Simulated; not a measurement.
Take VN in the rock salt structure (space group Fm-3m, No. 225; a = 4.118 Å; relaxed with 0.1 eV smearing) as the base. Axes: x, y, z lie along the cube axes.

Computed with PBE, PAW, 420 eV (no SOC).

It is then changed as follows: uniaxial strain ε_yy = +2.91 %, all other strain components held at zero, atoms relaxed at fixed cell.

Predict the new stress.

The stress (xx, yy, zz, yz, xz, xy; compression positive) comes out as (-4.5, -14.7, -4.5, 0.0, 0.0, 0.0) GPa.

What does the calculation give for the energy relative to the base after the change?

The energy grows by 12 meV/atom.

Stability against distortions was not tested. Seeded moments were not kept for the base. All final runs are without spin polarisation.
